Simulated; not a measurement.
**Defect calculation: Ru vacancy + Ru vacancy in hcp Ru**

Level of theory: PBE, PAW (plane waves to 420 eV). Cell and caveats: 48-site cell; 4×4×4 shifted k-points; start: the Ru site; Ru 2.66 Å away; finite-size errors of tenths of an eV; the relaxation kept the symmetry of the starting site; relaxed from one start, so a lower configuration may exist; flagged in the runs: a host that isn't quite at rest in this cell.

Neighbours after relaxation, in Å: of the emptied site: Ru 2.62, Ru 2.62, Ru 2.64, Ru 2.64, Ru 2.64, Ru 2.67, Ru 2.67, Ru 2.70 (the shell may go on); of the emptied site: Ru 2.62, Ru 2.62, Ru 2.64, Ru 2.64, Ru 2.64, Ru 2.67, Ru 2.67, Ru 2.70 (the shell may go on).

Formation energies E_f are those of the neutral cell. Chemical conditions: host crystal and elements as references (Δμ(Ru) = 0.00 eV; only phases computed here count, gases as isolated molecules at 0 K). Reference phases: Ru: hcp Ru.

```csv
charge,moment (μB),largest move off a lattice site (Å),"E_f, host crystal and elements as references (eV)"
0,not spin-polarised,0.06,5.29
```

Flagged in the runs: a host that isn't quite at rest in this cell.

All states together cost very roughly 17 core-minutes.
